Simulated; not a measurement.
# Response to strain in Ge

Start from Ge in the diamond structure (space group Fd-3m, No. 227).

```xyz
2
Lattice="0.0000 2.8381 2.8381 2.8381 0.0000 2.8381 2.8381 2.8381 0.0000" Properties=species:S:1:pos:R:3 pbc="T T T"
Ge     0.0000     0.0000     0.0000
Ge     1.4190     1.4190     1.4190
```

Cartesian axes are those of the cell as printed.

Strains are applied to the cell and any free atomic positions relax.

Level of theory: PBEsol (PAW, without spin-orbit coupling).

Candidates:
(a) tensor shear ε_xy = +1.14 %
(b) tensor shear ε_xy = +2.00 %
(c) tensor shear ε_xy = +1.43 %
(d) tensor shear ε_xy = +0.86 %
(e) tensor shear ε_xy = +0.57 %

Notes on the quantities. energy relative to the base: free energy F.

### Question
Order them by energy relative to the base, lowest first.

### Answer
(e) tensor shear ε_xy = +0.57 % (+0.5 meV/atom), (d) tensor shear ε_xy = +0.86 % (+1.2 meV/atom), (a) tensor shear ε_xy = +1.14 % (+2.1 meV/atom), (c) tensor shear ε_xy = +1.43 % (+3.3 meV/atom), (b) tensor shear ε_xy = +2.00 % (+6.5 meV/atom)

No phonon test of stability was made.
